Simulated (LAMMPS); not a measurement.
MD from the crystal across the composition of HfO2 (fluorite) with a share x of Hf sites Gd and one O vacancy for every two Gd, so that values per atom also reflect the missing O; enthalpies count from separated ions, so their rise with x mostly reflects the lower charge of Gd and the missing O, and is no measure of stability; the first row is at 1200 K, the others at 1500 K.

All values are model results, not measurements: classical MD, Buckingham potential of Lewis and Catlow, J. Phys. C 18, 1149 (1985), first set, used with rigid ions (no shells), PPPM sums, short-range terms cut at 10 Å, modified for these runs by an r^-4 repulsive force inside the short-range force's maximum (LAMMPS).

```
x                       volume                                                 state                   enthalpy  T (K)
----  ------------------------  ----------------------------------------------------  -------------------------  -----
0.08  11.6224 ± 0.0010 Å³/atom  cations in place; slow or partial motion over 100 ps  -35.9378 ± 0.0009 eV/atom   1200
0.16    12.032 ± 0.002 Å³/atom   crystal in place, with slow hops of O within 100 ps    -35.137 ± 0.002 eV/atom   1500
0.3     12.663 ± 0.001 Å³/atom   crystal in place, with slow hops of O within 100 ps  -33.8060 ± 0.0003 eV/atom   1500
```

Caution: the potential ionic pair potential lewis1985a is fitted to static crystal properties with a polarisable anion, which is rigid here.

Caution: the random arrangement on this lattice is imposed, and need not be a phase that exists in equilibrium.

Caution (row 0.16): enthalpy drifts during the constant-pressure average: a transition or slow ageing; fluctuation values are void.

States go by the mean squared displacement: a species diffuses where it passes 1.5 Å², still rises and gives D over 1e-6 cm²/s; a crystal has left its structure where atoms lie 0.35 Å off their sites on average or a cubic box changes its shape by 3 %, or the axial ratios of another lie 8 % off the starting cell's, which the potential's own relaxation can also do.

The ± values are statistical; the model's systematic error is not in them.
